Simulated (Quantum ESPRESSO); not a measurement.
The steps of a band-structure calculation for BaAlH₅ (Pna2_1, 28 atoms in the cell) with Quantum ESPRESSO.

Computed with PBEsol, PseudoDojo standard norm-conserving (PBESOL) pseudopotentials (plane waves; Quantum ESPRESSO).

Step 1 (scf):

```fortran
&control
  calculation = 'scf'
  outdir = './tmp/'
  pseudo_dir = './'
  tprnfor = .true.
  tstress = .true.
/
&system
  ibrav = 0
  nat = 28
  ntyp = 3
  ecutwfc = 75
  occupations = 'fixed'
  nbnd = 40
/
&electrons
  conv_thr = 1.0d-10
  mixing_beta = 0.3
/
ATOMIC_SPECIES
Ba   137.3270  Ba.upf
Al    26.9815  Al.upf
H      1.0080  H.upf
ATOMIC_POSITIONS crystal
Ba    0.8135200000    0.3449600000    0.2541300000
Ba    0.1864800000    0.6550400000    0.7541300000
Ba    0.6864800000    0.8449600000    0.7541300000
Ba    0.3135200000    0.1550400000    0.2541300000
Al    0.4598200000    0.6532200000    0.2288400000
Al    0.5401800000    0.3467800000    0.7288400000
Al    0.0401800000    0.1532200000    0.7288400000
Al    0.9598200000    0.8467800000    0.2288400000
H     0.4931100000    0.5507300000    0.9105400000
H     0.5068900000    0.4492700000    0.4105400000
H     0.0068900000    0.0507300000    0.4105400000
H     0.9931100000    0.9492700000    0.9105400000
H     0.9174100000    0.6582400000    0.0252500000
H     0.0825900000    0.3417600000    0.5252500000
H     0.5825900000    0.1582400000    0.5252500000
H     0.4174100000    0.8417600000    0.0252500000
H     0.9226400000    0.7134200000    0.5002900000
H     0.0773600000    0.2865800000    0.0002900000
H     0.5773600000    0.2134200000    0.0002900000
H     0.4226400000    0.7865800000    0.5002900000
H     0.1404400000    0.8055100000    0.2335400000
H     0.8595600000    0.1944900000    0.7335400000
H     0.3595600000    0.3055100000    0.7335400000
H     0.6404400000    0.6944900000    0.2335400000
H     0.7950500000    0.9547600000    0.2144100000
H     0.2049500000    0.0452400000    0.7144100000
H     0.7049500000    0.4547600000    0.7144100000
H     0.2950500000    0.5452400000    0.2144100000
K_POINTS automatic
2 2 3  0 0 0
CELL_PARAMETERS bohr
  17.3231911940     0.0000000000     0.0000000000
   0.0000000000    13.2504780167     0.0000000000
   0.0000000000     0.0000000000     9.5738741118
```

Step 2 (bands):

```fortran
&control
  calculation = 'bands'
  outdir = './tmp/'
  pseudo_dir = './'
  verbosity = 'high'
/
&system
  ibrav = 0
  nat = 28
  ntyp = 3
  ecutwfc = 75
  occupations = 'fixed'
  nbnd = 56
/
&electrons
  conv_thr = 1.0d-10
  startingwfc = 'random'
  diago_thr_init = 1.0d-6
/
ATOMIC_SPECIES
Ba   137.3270  Ba.upf
Al    26.9815  Al.upf
H      1.0080  H.upf
ATOMIC_POSITIONS crystal
Ba    0.8135200000    0.3449600000    0.2541300000
Ba    0.1864800000    0.6550400000    0.7541300000
Ba    0.6864800000    0.8449600000    0.7541300000
Ba    0.3135200000    0.1550400000    0.2541300000
Al    0.4598200000    0.6532200000    0.2288400000
Al    0.5401800000    0.3467800000    0.7288400000
Al    0.0401800000    0.1532200000    0.7288400000
Al    0.9598200000    0.8467800000    0.2288400000
H     0.4931100000    0.5507300000    0.9105400000
H     0.5068900000    0.4492700000    0.4105400000
H     0.0068900000    0.0507300000    0.4105400000
H     0.9931100000    0.9492700000    0.9105400000
H     0.9174100000    0.6582400000    0.0252500000
H     0.0825900000    0.3417600000    0.5252500000
H     0.5825900000    0.1582400000    0.5252500000
H     0.4174100000    0.8417600000    0.0252500000
H     0.9226400000    0.7134200000    0.5002900000
H     0.0773600000    0.2865800000    0.0002900000
H     0.5773600000    0.2134200000    0.0002900000
H     0.4226400000    0.7865800000    0.5002900000
H     0.1404400000    0.8055100000    0.2335400000
H     0.8595600000    0.1944900000    0.7335400000
H     0.3595600000    0.3055100000    0.7335400000
H     0.6404400000    0.6944900000    0.2335400000
H     0.7950500000    0.9547600000    0.2144100000
H     0.2049500000    0.0452400000    0.7144100000
H     0.7049500000    0.4547600000    0.7144100000
H     0.2950500000    0.5452400000    0.2144100000
K_POINTS crystal_b
16
  0.00000000   0.00000000   0.00000000   6  ! G
  0.00000000   0.00000000  -0.50000000   4  ! X
  0.00000000  -0.50000000  -0.50000000   6  ! S
  0.00000000  -0.50000000   0.00000000   4  ! Y
  0.00000000   0.00000000   0.00000000   3  ! G
 -0.50000000   0.00000000   0.00000000   6  ! Z
 -0.50000000   0.00000000  -0.50000000   4  ! U
 -0.50000000  -0.50000000  -0.50000000   6  ! R
 -0.50000000  -0.50000000   0.00000000   4  ! T
 -0.50000000   0.00000000   0.00000000   1  ! Z
  0.00000000  -0.50000000   0.00000000   3  ! Y
 -0.50000000  -0.50000000   0.00000000   1  ! T
 -0.50000000   0.00000000  -0.50000000   3  ! U
  0.00000000   0.00000000  -0.50000000   1  ! X
  0.00000000  -0.50000000  -0.50000000   3  ! S
 -0.50000000  -0.50000000  -0.50000000   1  ! R
CELL_PARAMETERS bohr
  17.3231911940     0.0000000000     0.0000000000
   0.0000000000    13.2504780167     0.0000000000
   0.0000000000     0.0000000000     9.5738741118
```

Step 3 (bands.x):

```fortran
&bands
  outdir = './tmp/'
  filband = 'bands.dat'
  lsym = .false.
/
```

Output of bands (abridged):

```
     Atomic positions and unit cell read from directory:
     ./tmp/pwscf.save/

     Message from routine setup:
     using ibrav=0 with symmetry is DISCOURAGED, use correct ibrav instead
     G-vector sticks info
     --------------------
     sticks:   dense  smooth     PW     G-vecs:    dense   smooth      PW
     Sum        5487    5487   1513               192815   192815   27967

     bravais-lattice index     =            0
   [... lines left out ...]
     unit-cell volume          =    2197.5925 (a.u.)^3
   [... lines left out ...]

     ethr =  1.00E-06,  avg # of iterations = 55.6

     End of band structure calculation

          k = 0.0000 0.0000 0.0000 ( 24085 PWs)   bands (ev):

   -21.7549 -21.7390 -21.7153 -21.7144  -7.3498  -7.2370  -7.2341  -7.1145
    -7.0753  -6.9788  -6.9459  -6.8868  -6.8735  -6.8696  -6.8394  -6.8052
    -3.1636  -2.1222  -0.9983  -0.3768   0.4680   1.1423   1.1453   1.2449
     1.3533   1.8078   2.3588   2.5225   2.9767   2.9812   3.1429   3.1940
     3.2400   3.7195   4.1962   4.4292   7.6491   7.9360   7.9560   8.1044
     8.6387   8.7204   8.8908   9.0754   9.0927   9.1373   9.1458   9.7764
     9.9989  10.1303  10.1318  10.1849  10.8218  10.8648  11.0355  11.0408

          k = 0.0000 0.0000-0.1508 ( 24087 PWs)   bands (ev):

   -21.7540 -21.7383 -21.7157 -21.7146  -7.3429  -7.2298  -7.2277  -7.1170
    -7.0853  -6.9870  -6.9446  -6.8898  -6.8887  -6.8866  -6.8450  -6.8078
    -3.1109  -2.1128  -0.9813  -0.4515   0.5032   1.1653   1.1874   1.2423
     1.2765   1.7900   2.3437   2.6291   2.8884   2.9210   3.0165   3.1545
     3.3713   3.8234   4.1267   4.5101   7.6755   7.8919   8.0404   8.2674
     8.5586   8.7634   9.0521   9.0917   9.1008   9.1340   9.2675   9.5993
     9.7062  10.1737  10.2090  10.4034  10.8164  10.8423  11.1439  11.1538

   [... 54 blocks of this kind left out ...]
```

Output of bands.x (abridged):

```
     Reading xml data from directory:

     ./tmp/pwscf.save/

     G-vector sticks info
     --------------------
     sticks:   dense  smooth     PW     G-vecs:    dense   smooth      PW
     Sum        5487    5487   1513               192815   192815   27967

     Reading collected, re-writing distributed wavefunctions
     high-symmetry point:  0.0000 0.0000 0.0000   x coordinate   0.0000
     high-symmetry point:  0.0000 0.0000-0.9047   x coordinate   0.9047
     high-symmetry point:  0.0000-0.6537-0.9047   x coordinate   1.5584
     high-symmetry point:  0.0000-0.6537 0.0000   x coordinate   2.4631
     high-symmetry point:  0.0000 0.0000 0.0000   x coordinate   3.1168
     high-symmetry point: -0.5000 0.0000 0.0000   x coordinate   3.6168
     high-symmetry point: -0.5000 0.0000-0.9047   x coordinate   4.5215
     high-symmetry point: -0.5000-0.6537-0.9047   x coordinate   5.1752
     high-symmetry point: -0.5000-0.6537 0.0000   x coordinate   6.0799
     high-symmetry point: -0.5000 0.0000 0.0000   x coordinate   6.7336
     high-symmetry point:  0.0000-0.6537 0.0000   x coordinate   6.7336
     high-symmetry point: -0.5000-0.6537 0.0000   x coordinate   7.2336
     high-symmetry point: -0.5000 0.0000-0.9047   x coordinate   7.2336
     high-symmetry point:  0.0000 0.0000-0.9047   x coordinate   7.7336
     high-symmetry point:  0.0000-0.6537-0.9047   x coordinate   8.3873
     high-symmetry point: -0.5000-0.6537-0.9047   x coordinate   8.8873

     Plottable bands (eV) written to file bands.dat.gnu
     Bands written to file bands.dat

   JOB DONE.
```

The gap along the path is 2.52 eV.

The starting cell comes from a database of computed structures (which also holds hypothetical and non-ambient phases and stackings), without a prior relaxation at this level. Its lattice was rescaled by a random factor within 2.5 % of one.
